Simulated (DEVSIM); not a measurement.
System: Ti/Ta2O5/p-Ge capacitor, at 450 K.

Layer 1 from the left is Ta2O5, thickness (nm) 8.70. Layer 2 from the left is Ge, thickness (nm) 4400, Na (cm⁻³) 1.8e16.

Metal gate on the left, work function 4.33 eV. Fixed charge at the semiconductor interface 0 cm⁻² (in units of +e); interface traps 8.2e10 cm⁻² eV⁻¹, uniform in energy, neutral level at 0.5 of the gap above the valence band.

The device is made up for the run: typed textbook-type constants, with dimensions and the other settings drawn at random. Values at 300 K; Nc and Nv go as T^1.5, mobilities as T to minus their exponent, the gap by Varshni's rule with the affinity fixed.

Ta2O5: gap (eV) 4.4, affinity (eV) 3.3, permittivity 24. Ge: gap (eV) 0.664, affinity (eV) 4, permittivity 16, Nc (cm⁻³) 1.04e19, Nv (cm⁻³) 6e18, Varshni α (eV/K) 0.000477, Varshni β (K) 235.

Model (solved in DEVSIM): 1D Poisson equation in equilibrium, Boltzmann statistics, complete ionisation; no quantum confinement or tunnelling. Metal contacts follow the ideal Schottky-Mott rule: no Fermi-level pinning, no interface dipoles.

Problem. What does the simulation give for the threshold voltage (band bending 2φF), the minimum of the low-frequency capacitance?

Solution. threshold voltage (band bending 2φF) 0.08 V; minimum of the low-frequency capacitance 0.262 μF/cm².
